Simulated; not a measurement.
A user runs the unnamed code on Rb₃MnF₇ (P4/mbm, 22 atoms in the cell) and asks whether the run is sound. The aim is a self-consistent single point with DFT, LDA (PW92), plane waves, default PAW files made with PBE.

Cell that was meant: a = 7.9212 Å, b = 7.9212 Å, c = 5.7958 Å, α = 90.00°, β = 90.00°, γ = 90.00°.

Part of the input:

Unnamed-code input:
```yaml
    - { symbol: Rb, position: [0.695000, 0.195000, 0.500000] }
    - { symbol: Rb, position: [0.805000, 0.695000, 0.500000] }
basis:
  ecutwfc: 40
kpoints:
  mp_grid:
    grid: [3, 3, 4]
```

Output, abridged:

```
   [... lines left out ...]
PAW frozen core: Rb, regenerated for the run's functional, and the local potential with it
Initial density: superposition of atomic densities (chi_scale 0.1, normalization cell, long waves kept (reshape's long-wave potential 0.05 eV rms))
Starting moments: Σ|m| = 8 μB on 2 of 22 sites
Initial wavefunctions: pseudopotential atomic-orbital guess
Eigensolver: davidson
Functional: x = slater, c = lda
SCF iter   1: F=—  HF=-35270.621840 eV  |F-HF|=—  |Δ(HF+E_count)|=         —  Δρ=6.68e-1 (↑6.68e-1 ↓5.58e-1)  dr2=5.50e3  dr2_m=3.37e1  M=0.550 μB ∫|m|=0.688 μB  β_m=0.30  ethr=3.10e-3  ⟨swp⟩=1.0  Hψ=3744  notcnv=0
Mixer restart at iter 1: flushing history
all-band conjugate gradients solve this SCF's bands
preconditioner: auto → none
   [... lines left out ...]
SCF iter  11: F=—  HF=-31461.903639 eV  |F-HF|=—  |Δ(HF+E_count)|=   1.31e-7  Δρ=4.61e-7 (↑3.59e-7 ↓4.61e-7)  dr2=1.79e-9  dr2_m=2.53e-10  M=0.000 μB ∫|m|=0.000 μB  β_m=0.75  ethr=5.19e-11  ⟨swp⟩=2.8  Hψ=3090  notcnv=0  defer=241
SCF iter  12: F=-31461.903639 eV  HF=-31461.903639 eV  |F-HF|=7.28e-12  |Δ(HF+E_count)|=   2.26e-9  Δρ=1.12e-7 (↑1.12e-7 ↓9.80e-8)  dr2=5.38e-11  dr2_m=2.74e-11  M=0.000 μB ∫|m|=0.000 μB  ethr=1.00e-12  ⟨swp⟩=13.1  Hψ=10396  notcnv=0
SCF 1 converged in 12 iterations: F = -31461.903639 eV  dr2 = 5.38e-11
WARN: the starting moments were not kept: the SCF closed with an absolute magnetisation of 9.6e-6 μB, where they sum to 8 μB in size (2 sites) …
   [... lines left out ...]
Absolute magnetization: 0.0000 μB (∫|ρ↑−ρ↓|, with the PAW one-centre terms)
Free energy (F): -31461.903639 eV
Fermi energy:    19.639193 eV
   [... lines left out ...]
--- Stress (GPa, compression-positive) ---
    -1205.522611       0.000000       0.000000
        0.000000   -1205.522611       0.000000
        0.000000       0.000000   -1211.456103
  P = ⅓ Tr σ = -1207.5004 GPa (-12075.004 kbar)
  The stress holds no Pulay correction (an occupied level lies too near the plane-wave cutoff): it is that at fixed plane waves, as pw.x and ABINIT print it
```

Task: Can these results be used? Check the input.

Result: The run is not sound. The fault is this: a cutoff meant in Ry typed as a bare number, read as eV. A bare number is read in the key's own unit, and eV, Ry (13.6 eV) and Ha (27.2 eV) lie far apart, so the setting ends up far from the one that was meant. To fix it, convert the value to the unit that the key expects. The run converged in 12 iterations without an error; against the sound input the free energy rises by 290 eV/atom, the pressure goes from -4.30 to -1208 GPa, the largest force goes from 0.891 to 180.7 eV/Å and the size of the net moment goes from 0.27 to 0.00 μB/atom.

The sound input it was made from differs as follows (other fixes are possible; its 420 eV is a separately chosen cutoff, not 40 Ry converted, which would be higher):
```diff
-  ecutwfc: 40
+  ecutwfc: 420.0 eV
```

With that input, the run converged in 15 iterations: free energy E − TS (on the zero of these files) -37839.8705 eV; pressure -4.30 GPa; largest force (vector length) 0.891 eV/Å; size of the cell's spin moment 6.00 μB (DFT, LDA (PW92), plane waves, default PAW files made with PBE).

On the sound input: the starting cell comes from a database of published, mostly measured structures (it also holds non-ambient and calculated ones), without a prior relaxation at this level. Its lattice was rescaled by a random factor within 2.5 % of one. The magnetic order is the one reached from the typed start; others were not searched systematically. With a pressure of about -4 GPa the cell is away from its equilibrium volume at this level. The unnamed code's pressure includes its estimate of the finite-basis (Pulay) stress. Without the estimate this run gives -4.96 GPa.
